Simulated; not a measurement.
# Pressure series in Na2CO3

Start from Na2CO3 (space group P6_3/mmc, No. 194; a = 5.276 Å, c = 6.355 Å; a cell from a computed database, its experimental status unchecked).

Cell and atoms are relaxed at each pressure.

Level of theory: PBE (PAW; 420 eV plane waves; spin-orbit coupling left out).

```json
[
 {"pressure (GPa)": "-2", "volume per atom (Å³/atom)": "13.566"},
 {"pressure (GPa)": "-1", "volume per atom (Å³/atom)": "13.128"},
 {"pressure (GPa)": "0", "volume per atom (Å³/atom)": "12.764"},
 {"pressure (GPa)": "3", "volume per atom (Å³/atom)": "11.943"},
 {"pressure (GPa)": "7", "volume per atom (Å³/atom)": "?"},
 {"pressure (GPa)": "15", "volume per atom (Å³/atom)": "10.202"}
]
```

Question: Fit the third-order Birch–Murnaghan form P(V) = (3B₀/2)[(V₀/V)^(7/3) − (V₀/V)^(5/3)]·[1 + (3/4)(B₀′ − 4)((V₀/V)^(2/3) − 1)] (squares taken in P) to the rows shown and predict the withheld row.

Answer: Least squares on the printed values gives V₀ = 12.764 Å³/atom, B₀ = 38.2 GPa, B₀′ = 5.0; this predicts 11.188 Å³/atom, and the run gives 11.188 Å³/atom, in agreement.

Load acts through the strain it causes; cell and atoms are relaxed under it. Stability against distortions was not tested. Competing high-pressure phases were not computed.
